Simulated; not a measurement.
A structure of SnSe2 on SnSe2 (SnSe2 octahedral (1T)) off equilibrium:

```yaml
crystal:
  lattice:
    - [3.82388, 0.00000, 0.00000]
    - [-1.91194, 3.31158, 0.00000]
    - [0.00000, 0.00000, 27.46000]
  atoms:
    - { symbol: Se, position: [0.66667, 0.33333, 0.32775] }
    - { symbol: Sn, position: [0.00000, 0.00000, 0.38565] }
    - { symbol: Se, position: [0.33333, 0.66667, 0.44355] }
    - { symbol: Se, position: [0.33333, 0.66667, 0.55645] }
    - { symbol: Sn, position: [0.66667, 0.33333, 0.61435] }
    - { symbol: Se, position: [0.00000, 0.00000, 0.67225] }
```

Method: PBE (plane waves to 420 eV, PAW). No spin–orbit coupling. Its k-point mesh 9×9×1, Fermi–Dirac width 0.01 eV. A dipole correction is on.

**Question.** What forces act on the atoms (eV/Å, in the order given)?

**Answer.** 
| atom | Fx | Fy | Fz |
|---|---|---|---|
| Se1 | 0.000 | 0.000 | -0.258 |
| Sn2 | 0.000 | 0.000 | -0.195 |
| Se3 | 0.000 | 0.000 | -0.230 |
| Se4 | 0.000 | 0.000 | 0.230 |
| Sn5 | 0.000 | 0.000 | 0.195 |
| Se6 | 0.000 | 0.000 | 0.258 |
